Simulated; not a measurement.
**Zone-centre phonon calculation of TeAu (P-6m2, 2 atoms in the cell) at several settings**

```
CELL_PARAMETERS angstrom
      3.79845     0.00000     0.00000
     -1.89922     3.28955     0.00000
      0.00000     0.00000     3.70710
ATOMIC_POSITIONS crystal
  Au 0.00000 0.00000 0.00000
  Te 0.66667 0.33333 0.50000
```

Base: PBE. Its settings: basis.ecutwfc = 30.9 Ry; kpoints.mp_grid.grid = 7 7 6; hamiltonian.xc = pbe; hamiltonian.pseudopotentials = {kind: paw}, with the files named one by one; scf.occupations.method = cold; scf.occupations.width = 0.0073 Ry. Starting volume 23.16 Å³ per atom.

Each line gives the change from the base single point and the result:

- scf.convergence.dr2_threshold: default (1e-07 eV in the single point, 1e-11 eV in the phonon run) → 0.0001 eV; phonons.method: default → dfpt: zone-centre frequencies (cm⁻¹; negative means imaginary) 0, 0, 0, 93, 93, 128.
- phonons.method: default → dfpt: zone-centre frequencies (cm⁻¹; negative means imaginary) 0, 0, 0, 93, 93, 128.

The starting cell was generated: these elements placed on a structure prototype, without a prior relaxation; it need not be a known phase or ordering of this composition. In the base run, with a pressure of about 7 GPa the cell is away from its equilibrium volume at this level.

Frequencies belong to this unrelaxed cell. It is metallic, so its modes have no LO-TO splitting.

Left out of this page: 1 run of the series outside the window shown, repeating another row's setting, or not comparable.

Keys are those of the program.
